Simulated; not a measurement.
**The (115) surface of silicon, 2 pairs of surface atoms bonded, H on a paired Si at depth 1.1 Å, Cl on the other 5 dangling bonds (bottom of the slab: built like the top, H on every dangling bond, free)**

Computed with PBE (plane waves to 420 eV, PAW).

Slab: 60 atoms, 15.8 Å thick at the start with caps and adatoms; k 4x3x1, smearing 0.025 eV, dipole-corrected; 8 atoms held, the rest relaxed; no symmetry held; no spin, no spin-orbit, no U. In PBE it is, or lies within 0.01 eV a 1x1 cell of, the lowest of the 2 structures of its composition computed so far; subsurface sites and larger cells were not tried.

```
Item                                                                     Result
-----------------------------------------------  ------------------------------
gap of the slab on its k-mesh                                           1.17 eV
highest filled level below the top vacuum level                         5.95 eV
energy released by relaxation                                           2.15 eV
cost                                             around 50 core-minutes (rough)
```
